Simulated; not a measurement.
**A computed series for Ni2Si: pressure series**

Consider Ni2Si (space group P6_3/mmc, No. 194; non-magnetic).

```
Ni2Si
1.0
    3.86859     0.00000     0.00000
   -1.93429     3.35029     0.00000
    0.00000     0.00000     4.91668
Si Ni
2 4
Direct
  0.66667   0.33333   0.25000
  0.33333   0.66667   0.75000
  0.33333   0.66667   0.25000
  0.66667   0.33333   0.75000
  0.00000   0.00000   0.50000
  0.00000   0.00000   0.00000
```

Cell and atoms are relaxed at each pressure.

Calculations: DFT with PBEsol, PAW potentials and a 420 eV plane-wave cutoff, scalar-relativistic without spin-orbit coupling.

Notes on the quantities. enthalpy: H = E + PV relative to the base's energy.

| case | volume per atom | enthalpy |
|---|---|---|
| base | 10.62 Å³ | – |
| pressure −2 GPa | 10.72 Å³ | -0.13 eV/atom |
| pressure −1 GPa | 10.67 Å³ | -0.07 eV/atom |
| pressure 0.3 GPa | 10.61 Å³ | +0.02 eV/atom |
| pressure 0.7 GPa | 10.59 Å³ | +0.05 eV/atom |
| pressure 1.5 GPa | 10.55 Å³ | +0.10 eV/atom |
| pressure 3 GPa | 10.48 Å³ | +0.20 eV/atom |
| pressure 5 GPa | 10.40 Å³ | +0.33 eV/atom |
| pressure 7.5 GPa | 10.30 Å³ | +0.49 eV/atom |
| pressure 10 GPa | 10.20 Å³ | +0.65 eV/atom |

Load acts through the strain it causes; cell and atoms are relaxed under it. No phonon test of stability was made. No other phases were tried under pressure. Seeded moments were not kept for the base. The final runs are not spin-polarised.
